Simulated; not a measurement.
# Migration barriers: interstitial Na in monoclinic ZrO2 strained by -1.5 % along x and y, z held, charge state +1

Defect: interstitial Na in monoclinic ZrO2 strained by -1.5 % along x and y, z held, charge state +1. Method: PBE, PAW (plane waves to 420 eV).

Settings: 96 host sites, the strained lattice (strain from the relaxed PBE one, atoms relaxed), the Γ point alone, smearing 0.01 eV, spin-restricted, no image-charge correction. No zero-point or tunnelling terms. The charge state is imposed; whether it is stable for some Fermi level was not computed. Sites that were not tried may lie lower.

Barriers: single points on a 2×2×2 k-point mesh shifted by half a step at the bands' geometries.

```tsv
Route	Start site over the lowest site run (eV)	Hop (Å)	Forward barrier (eV)	Backward barrier (eV)	Neighbours at the start	Neighbours at the saddle	Saddle order	Forward, on the band's own sampling (eV)
a direct jump of one Na atom	0.00	1.17	0.06	0.06	O at 2.05, O at 2.06, O at 2.17, O at 2.20, O at 2.25; Zr at 2.47 Å	2 O at 2.08, 2 O at 2.09, O at 2.55, O at 2.57; 2 Zr at 2.53 Å	not checked, on a symmetry element	0.06
a direct jump of one Na atom	0.00	3.48	2.97	2.97	O at 2.05, O at 2.06, O at 2.17, O at 2.20, O at 2.25; Zr at 2.47 Å	O at 1.92, O at 1.94, 2 O at 2.07; Zr at 2.37 Å	not checked	2.96
```

Paths come from CI-NEB runs. Of the routes that converged and passed our checks, the lowest saddle point lies 0.063 eV above the lowest of the sites run (a direct jump of one Na atom); other sites, such as split forms, and other routes may lie lower. This short hop only takes Na back and forth between two paired sites, so it isn't the barrier to diffusion: to travel through the crystal, Na also needs a longer hop, and the only one run here has a barrier of 2.97 eV. A band can be held on a symmetry element, so unchecked saddle points there may be too high.

The whole set of runs took around 1.2 core-hours (rough).
